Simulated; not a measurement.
Mg2Sn under a change: uniaxial strain ε_zz = −0.19 %

The reference is Mg$_{2}$Sn (space group Fm-3m, No. 225; a = 6.747 Å; relaxed with 0.1 eV smearing). Axes: x, y, z lie along the cube axes.

Now apply this change: uniaxial strain ε_zz = −0.19 %, all other strain components held at zero, atoms relaxed at fixed cell.

Method: plane-wave PAW DFT at the PBEsol level (unnamed code 420 eV), without spin-orbit coupling. Γ-centred 15×15×15 mesh, Fermi–Dirac width 0.1 eV.

The volume per atom falls by 0.05 Å³ to 25.55 Å³ and the energy is nearly the same. The pressure (mean of the normal stresses, compression positive) is nearly the same (0.08 GPa, against 0.00 GPa in the reference) and the band gap remains zero at this level, although real Mg$_{2}$Sn is a narrow-gap semiconductor. The stress (xx, yy, zz, yz, xz, xy; compression positive) amounts to (0.05, 0.05, 0.14, 0.00, 0.00, 0.00) GPa.

Final structure:

```
CELL_PARAMETERS angstrom
      0.00000     3.37355     3.36714
      3.37355     0.00000     3.36714
      3.37355     3.37355     0.00000
ATOMIC_POSITIONS crystal
  Sn 0.00000 0.00000 0.00000
  Mg 0.25000 0.25000 0.25000
  Mg 0.75000 0.75000 0.75000
```

Stability against distortions was not tested.
